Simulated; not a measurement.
Given:

```xyz
2
Lattice="4.2867 0.0000 0.0000 2.1434 3.7124 0.0000 2.1434 -1.2375 3.6800" Properties=species:S:1:pos:R:3 pbc="T T T"
Pb     0.0000     0.0000     0.0000
Se     2.1434     1.2375     1.8400
```

No spin polarisation.

Level of theory: DFT with PBE, PAW potentials and a 420 eV plane-wave cutoff, no spin-orbit coupling. Γ-centred 9×9×9 mesh, Fermi–Dirac width 0.05 eV.

Problem. Predict the band gap, pressure and space group.

Solution. The band gap comes out as zero. The pressure (mean of the normal stresses, compression positive) is 1.2 GPa and the space group comes out as R-3m (No. 166).

Spin-orbit coupling, missing from the scalar runs, can matter with Pb. The cells carry an imposed strain or load. No phonon test of stability was made. All final runs are without spin polarisation. The cell was made from PbSe in the rock salt structure (space group Fm-3m, No. 225) by this change: biaxial strain −2.50 %, plane normal [111], relaxed out of plane. Gaps under 0.05 eV, about the width of the smearing, are given as zero. A zero or small gap of PbSe under biaxial strain −2.50 %, plane normal [111], relaxed out of plane can be the functional's error rather than a property of the material.
